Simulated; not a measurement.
Start of a relaxation of AlN/Al0.5Ga0.5N wurtzite (10-10) superlattice on AlN (the alloy is one fixed pattern in a 16-atom cell, repeated, and so ordered):

```yaml
crystal:
  lattice:
    - [6.26046, 0.00000, 0.00000]
    - [0.00000, 5.01815, 0.00000]
    - [0.00000, 0.00000, 27.54831]
  atoms:
    - { symbol: Al, position: [0.00000, 0.00000, 0.00000] }
    - { symbol: Al, position: [0.50000, 0.00000, 0.00000] }
    - { symbol: N, position: [0.00000, 0.37600, 0.00000] }
    - { symbol: N, position: [0.50000, 0.37600, 0.00000] }
    - { symbol: Al, position: [0.25000, 0.50000, 0.03280] }
    - { symbol: Al, position: [0.75000, 0.50000, 0.03280] }
    - { symbol: N, position: [0.25000, 0.87600, 0.03280] }
    - { symbol: N, position: [0.75000, 0.87600, 0.03280] }
    - { symbol: Al, position: [0.25000, 0.00000, 0.09840] }
    - { symbol: Al, position: [0.75000, 0.00000, 0.09840] }
    - { symbol: N, position: [0.25000, 0.37600, 0.09840] }
    - { symbol: N, position: [0.75000, 0.37600, 0.09840] }
    - { symbol: Al, position: [0.00000, 0.50000, 0.13121] }
    - { symbol: Al, position: [0.50000, 0.50000, 0.13121] }
    - { symbol: N, position: [0.00000, 0.87600, 0.13121] }
    - { symbol: N, position: [0.50000, 0.87600, 0.13121] }
    - { symbol: Al, position: [0.00000, 0.00000, 0.19681] }
    - { symbol: Al, position: [0.50000, 0.00000, 0.19681] }
    - { symbol: N, position: [0.00000, 0.37600, 0.19681] }
    - { symbol: N, position: [0.50000, 0.37600, 0.19681] }
    - { symbol: Al, position: [0.25000, 0.50000, 0.22961] }
    - { symbol: Al, position: [0.75000, 0.50000, 0.22961] }
    - { symbol: N, position: [0.25000, 0.87600, 0.22961] }
    - { symbol: N, position: [0.75000, 0.87600, 0.22961] }
    - { symbol: Al, position: [0.25000, 0.00000, 0.29521] }
    - { symbol: Al, position: [0.75000, 0.00000, 0.29521] }
    - { symbol: N, position: [0.25000, 0.37600, 0.29521] }
    - { symbol: N, position: [0.75000, 0.37600, 0.29521] }
    - { symbol: Al, position: [0.00000, 0.50000, 0.32802] }
    - { symbol: Al, position: [0.50000, 0.50000, 0.32802] }
    - { symbol: N, position: [0.00000, 0.87600, 0.32802] }
    - { symbol: N, position: [0.50000, 0.87600, 0.32802] }
    - { symbol: Ga, position: [0.00000, 0.00000, 0.39362] }
    - { symbol: Ga, position: [0.50000, 0.00000, 0.39362] }
    - { symbol: N, position: [0.00000, 0.37600, 0.39362] }
    - { symbol: N, position: [0.50000, 0.37600, 0.39362] }
    - { symbol: Al, position: [0.25000, 0.50000, 0.42731] }
    - { symbol: Ga, position: [0.75000, 0.50000, 0.42731] }
    - { symbol: N, position: [0.25000, 0.87600, 0.42731] }
    - { symbol: N, position: [0.75000, 0.87600, 0.42731] }
    - { symbol: Al, position: [0.25000, 0.00000, 0.49468] }
    - { symbol: Al, position: [0.75000, 0.00000, 0.49468] }
    - { symbol: N, position: [0.25000, 0.37600, 0.49468] }
    - { symbol: N, position: [0.75000, 0.37600, 0.49468] }
    - { symbol: Al, position: [0.00000, 0.50000, 0.52837] }
    - { symbol: Ga, position: [0.50000, 0.50000, 0.52837] }
    - { symbol: N, position: [0.00000, 0.87600, 0.52837] }
    - { symbol: N, position: [0.50000, 0.87600, 0.52837] }
    - { symbol: Ga, position: [0.00000, 0.00000, 0.59575] }
    - { symbol: Ga, position: [0.50000, 0.00000, 0.59575] }
    - { symbol: N, position: [0.00000, 0.37600, 0.59575] }
    - { symbol: N, position: [0.50000, 0.37600, 0.59575] }
    - { symbol: Al, position: [0.25000, 0.50000, 0.62943] }
    - { symbol: Ga, position: [0.75000, 0.50000, 0.62943] }
    - { symbol: N, position: [0.25000, 0.87600, 0.62943] }
    - { symbol: N, position: [0.75000, 0.87600, 0.62943] }
    - { symbol: Al, position: [0.25000, 0.00000, 0.69681] }
    - { symbol: Al, position: [0.75000, 0.00000, 0.69681] }
    - { symbol: N, position: [0.25000, 0.37600, 0.69681] }
    - { symbol: N, position: [0.75000, 0.37600, 0.69681] }
    - { symbol: Al, position: [0.00000, 0.50000, 0.73050] }
    - { symbol: Ga, position: [0.50000, 0.50000, 0.73050] }
    - { symbol: N, position: [0.00000, 0.87600, 0.73050] }
    - { symbol: N, position: [0.50000, 0.87600, 0.73050] }
    - { symbol: Ga, position: [0.00000, 0.00000, 0.79787] }
    - { symbol: Ga, position: [0.50000, 0.00000, 0.79787] }
    - { symbol: N, position: [0.00000, 0.37600, 0.79787] }
    - { symbol: N, position: [0.50000, 0.37600, 0.79787] }
    - { symbol: Al, position: [0.25000, 0.50000, 0.83156] }
    - { symbol: Ga, position: [0.75000, 0.50000, 0.83156] }
    - { symbol: N, position: [0.25000, 0.87600, 0.83156] }
    - { symbol: N, position: [0.75000, 0.87600, 0.83156] }
    - { symbol: Al, position: [0.25000, 0.00000, 0.89894] }
    - { symbol: Al, position: [0.75000, 0.00000, 0.89894] }
    - { symbol: N, position: [0.25000, 0.37600, 0.89894] }
    - { symbol: N, position: [0.75000, 0.37600, 0.89894] }
    - { symbol: Al, position: [0.00000, 0.50000, 0.93262] }
    - { symbol: Ga, position: [0.50000, 0.50000, 0.93262] }
    - { symbol: N, position: [0.00000, 0.87600, 0.93262] }
    - { symbol: N, position: [0.50000, 0.87600, 0.93262] }
```

Method: PBE (plane waves to 420 eV, PAW). Spin–orbit coupling is left out. Its k-point mesh 4×5×1, Fermi–Dirac width 0.01 eV.

Held fixed: cell quantities a, b, angles; free forces relaxed under 0.025 eV/Å.

Problem. What does it relax into, and how much energy is released?

Solution. The energy falls by 1.183 eV, and the end has space group P1.

```yaml
crystal:
  lattice:
    - [6.26046, 0.00000, 0.00000]
    - [0.00000, 5.01815, 0.00000]
    - [0.00000, 0.00000, 27.50877]
  atoms:
    - { symbol: Al, position: [0.00020, 0.99576, 0.99850] }
    - { symbol: Al, position: [0.49978, 0.99618, 0.99895] }
    - { symbol: N, position: [0.00051, 0.37745, 0.99848] }
    - { symbol: N, position: [0.49956, 0.37573, 0.00036] }
    - { symbol: Al, position: [0.24888, 0.49599, 0.03201] }
    - { symbol: Al, position: [0.75116, 0.49594, 0.03180] }
    - { symbol: N, position: [0.24952, 0.87688, 0.03161] }
    - { symbol: N, position: [0.75046, 0.87697, 0.03149] }
    - { symbol: Al, position: [0.24979, 0.99523, 0.09736] }
    - { symbol: Al, position: [0.75022, 0.99521, 0.09727] }
    - { symbol: N, position: [0.24951, 0.37670, 0.09761] }
    - { symbol: N, position: [0.75050, 0.37674, 0.09745] }
    - { symbol: Al, position: [0.99985, 0.49513, 0.13047] }
    - { symbol: Al, position: [0.50017, 0.49507, 0.13025] }
    - { symbol: N, position: [0.99989, 0.87659, 0.13022] }
    - { symbol: N, position: [0.50011, 0.87667, 0.13010] }
    - { symbol: Al, position: [0.99990, 0.99490, 0.19591] }
    - { symbol: Al, position: [0.50013, 0.99489, 0.19582] }
    - { symbol: N, position: [0.99980, 0.37641, 0.19614] }
    - { symbol: N, position: [0.50023, 0.37645, 0.19598] }
    - { symbol: Al, position: [0.25019, 0.49480, 0.22884] }
    - { symbol: Al, position: [0.74985, 0.49483, 0.22904] }
    - { symbol: N, position: [0.25012, 0.87624, 0.22860] }
    - { symbol: N, position: [0.74990, 0.87637, 0.22873] }
    - { symbol: Al, position: [0.25014, 0.99568, 0.29421] }
    - { symbol: Al, position: [0.74990, 0.99578, 0.29437] }
    - { symbol: N, position: [0.25026, 0.37593, 0.29451] }
    - { symbol: N, position: [0.74980, 0.37624, 0.29488] }
    - { symbol: Al, position: [0.00067, 0.49570, 0.32733] }
    - { symbol: Al, position: [0.49939, 0.49572, 0.32755] }
    - { symbol: N, position: [0.00012, 0.87495, 0.32637] }
    - { symbol: N, position: [0.49992, 0.87504, 0.32649] }
    - { symbol: Ga, position: [0.00153, 0.99732, 0.39425] }
    - { symbol: Ga, position: [0.49853, 0.99746, 0.39440] }
    - { symbol: N, position: [0.00610, 0.38676, 0.39318] }
    - { symbol: N, position: [0.49406, 0.38708, 0.39357] }
    - { symbol: Al, position: [0.24934, 0.49693, 0.42838] }
    - { symbol: Ga, position: [0.75075, 0.49740, 0.42855] }
    - { symbol: N, position: [0.24998, 0.87273, 0.43032] }
    - { symbol: N, position: [0.75010, 0.88576, 0.43030] }
    - { symbol: Al, position: [0.24844, 0.99750, 0.49519] }
    - { symbol: Al, position: [0.75125, 0.99787, 0.49586] }
    - { symbol: N, position: [0.24359, 0.37486, 0.49380] }
    - { symbol: N, position: [0.75576, 0.37373, 0.49619] }
    - { symbol: Al, position: [0.00183, 0.49758, 0.52869] }
    - { symbol: Ga, position: [0.49793, 0.49807, 0.52890] }
    - { symbol: N, position: [0.00049, 0.87503, 0.52795] }
    - { symbol: N, position: [0.49922, 0.88799, 0.52807] }
    - { symbol: Ga, position: [0.00177, 0.99801, 0.59581] }
    - { symbol: Ga, position: [0.49847, 0.99805, 0.59651] }
    - { symbol: N, position: [0.00683, 0.38750, 0.59460] }
    - { symbol: N, position: [0.49392, 0.38596, 0.59695] }
    - { symbol: Al, position: [0.24808, 0.49792, 0.63054] }
    - { symbol: Ga, position: [0.75226, 0.49813, 0.63053] }
    - { symbol: N, position: [0.24935, 0.87322, 0.63221] }
    - { symbol: N, position: [0.75086, 0.88615, 0.63211] }
    - { symbol: Al, position: [0.24821, 0.99795, 0.69711] }
    - { symbol: Al, position: [0.75150, 0.99824, 0.69774] }
    - { symbol: N, position: [0.24309, 0.37524, 0.69584] }
    - { symbol: N, position: [0.75621, 0.37410, 0.69816] }
    - { symbol: Al, position: [0.00182, 0.49805, 0.73075] }
    - { symbol: Ga, position: [0.49793, 0.49847, 0.73075] }
    - { symbol: N, position: [0.00049, 0.87541, 0.72995] }
    - { symbol: N, position: [0.49925, 0.88848, 0.72995] }
    - { symbol: Ga, position: [0.00186, 0.99848, 0.79782] }
    - { symbol: Ga, position: [0.49842, 0.99851, 0.79846] }
    - { symbol: N, position: [0.00703, 0.38788, 0.79659] }
    - { symbol: N, position: [0.49374, 0.38645, 0.79881] }
    - { symbol: Al, position: [0.24812, 0.49843, 0.83251] }
    - { symbol: Ga, position: [0.75224, 0.49861, 0.83229] }
    - { symbol: N, position: [0.24941, 0.87380, 0.83429] }
    - { symbol: N, position: [0.75084, 0.88656, 0.83407] }
    - { symbol: Al, position: [0.24825, 0.99746, 0.89930] }
    - { symbol: Al, position: [0.75157, 0.99769, 0.89976] }
    - { symbol: N, position: [0.24306, 0.37591, 0.89785] }
    - { symbol: N, position: [0.75641, 0.37448, 0.89975] }
    - { symbol: Al, position: [0.00116, 0.49745, 0.93277] }
    - { symbol: Ga, position: [0.49868, 0.49803, 0.93256] }
    - { symbol: N, position: [0.00041, 0.87701, 0.93278] }
    - { symbol: N, position: [0.49944, 0.89017, 0.93264] }
```
